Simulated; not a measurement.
**OH on the 1x1 (100) surface of rock-salt MgO (cut with top plane Mg + O), one in a 1x1 cell, started at the site 'bridge Mg-O (span 2.1 Å)'**

Host crystal: rock-salt MgO, with a band gap (PBE, scalar-relativistic without spin-orbit coupling).

Calculation: PBE (plane waves to 420 eV, PAW).

Set-up: 10 atoms, 6.4 Å thick at the start under the adsorbate (thin: gaps and levels are the slab's own); mesh 6x6x1; 0.01 eV smearing; dipole correction on; 4 atoms held, the rest relaxed; no symmetry held; spin-polarised, ending with about 1.0 μB a cell; orders that need a larger cell were not tried, no spin-orbit, no U, no dispersion correction. At the end it is bonded to 2 Mg. In PBE it is, or lies within 0.03 eV of, the lowest of the starts that converged.

* **adsorption energy against H2O(g) − ½ H2(g)**: 1.90 eV
* **gap of the slab on its k-mesh**: 0.66 eV
* **highest filled level below the top vacuum level**: 5.82 eV
* **change of the step from the bottom to the top vacuum level, against the clean slab**: 0.69 eV
* **energy released by relaxation**: 0.58 eV
* **height of the binding atom over the mean of the host atoms within 0.3 Å of the top one**: 1.537 Å
* **magnetic moment of the cell**: 1.00 μB
* **nearest host atoms of the binding atom (each atom of the cell counted once, at its nearest periodic image; the two bonded Mg are images of one atom)**: Mg at 2.17 Å, O at 2.21 Å, Mg at 4.08 Å
* **largest move of a host atom**: 0.33 Å
* **note**: in the relaxation the adsorbate left its starting site by 0.8 Å
* **cost**: around 5 core-minutes (rough)

A negative adsorption energy means that the adsorbate is more stable on the surface than in its reference.
